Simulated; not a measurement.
Start from MoSi$_{2}$ (space group I4/mmm, No. 139; relaxed with 0.1 eV smearing).

```yaml
crystal:
  lattice:
    - [-1.60839, 1.60839, 3.93729]
    - [1.60839, -1.60839, 3.93729]
    - [1.60839, 1.60839, -3.93729]
  atoms:
    - { symbol: Mo, position: [0.00000, 0.00000, 0.00000] }
    - { symbol: Si, position: [0.33508, 0.33508, 0.00000] }
    - { symbol: Si, position: [0.66492, 0.66492, 0.00000] }
```

Cartesian axes are those of the cell as printed.

The values are results of PBE, PAW, 420 eV (scalar-relativistic without spin-orbit coupling), not measurements.

Strains are applied to the cell and any free atomic positions relax; under biaxial strain the out-of-plane vector relaxes too.

One change was made to it. Results:

The energy increases by 2.8 meV/atom; the pressure (mean of the normal stresses, compression positive) goes from zero to -2.5 GPa.

Problem. Which of these changes matches the shifts?
A. biaxial strain +3.64 %, plane normal [001], relaxed out of plane
B. biaxial strain +0.84 %, plane normal [001], relaxed out of plane
C. uniaxial strain ε_xx = +0.47 %

Solution. B, biaxial strain +0.84 %, plane normal [001], relaxed out of plane. For comparison, the energy relative to the base in the other runs: uniaxial strain ε_xx = +0.47 % gives +0.4 meV/atom; biaxial strain +3.64 %, plane normal [001], relaxed out of plane gives +48 meV/atom.

Stability against distortions was not tested. All final runs are without spin polarisation.
